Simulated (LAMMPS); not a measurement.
MD from the melt across the composition of Cu (fcc) with a share x of Cu sites Ni; each row has its own temperature.

Computed with classical MD, pair style eam, the elements' _smf7.eam files (smf7), run in LAMMPS.

| x | volume | state | enthalpy | self-diffusion coefficient of Cu (not corrected for cell size) | viscosity | T (K) |
|---|---|---|---|---|---|---|
| 0.1 | 13.901 ± 0.003 Å³/atom | liquid | -3.0357 ± 0.0004 eV/atom | (5.40 ± 0.03) × 10^-5 cm²/s | 2.3 ± 0.3 mPa s | 1600 |
| 0.25 | 13.943 ± 0.002 Å³/atom | liquid | -3.1394 ± 0.0003 eV/atom | (5.86 ± 0.06) × 10^-5 cm²/s | 2.7 ± 0.2 mPa s | 1670 |
| 0.5 | 13.831 ± 0.003 Å³/atom | liquid | -3.3129 ± 0.0005 eV/atom | (5.69 ± 0.06) × 10^-5 cm²/s | - | 1770 |
| 0.75 | 13.509 ± 0.002 Å³/atom | liquid | -3.4874 ± 0.0003 eV/atom | (5.47 ± 0.08) × 10^-5 cm²/s | - | 1880 |
| 0.9 | 13.201 ± 0.003 Å³/atom | liquid | -3.6011 ± 0.0006 eV/atom | (5.0 ± 0.3) × 10^-5 cm²/s | 3.5 ± 0.4 mPa s | 1940 |

Caution: a run this short can hold a crystal over, or a liquid under, the potential's own melting point, which these runs don't give.

States go by the mean squared displacement: a species diffuses where it passes 1.5 Å², still rises and gives D over 1e-6 cm²/s; a crystal has left its structure where atoms lie 0.35 Å off their sites on average or a cubic box changes its shape by 3 %, or the axial ratios of another lie 8 % off the starting cell's, which the potential's own relaxation can also do.

Errors of D are the spread over four groups of atoms in one short run; a floor of about 5 %, a picked value, is safer.

Uncertainties are statistical and leave out the potential's own error.
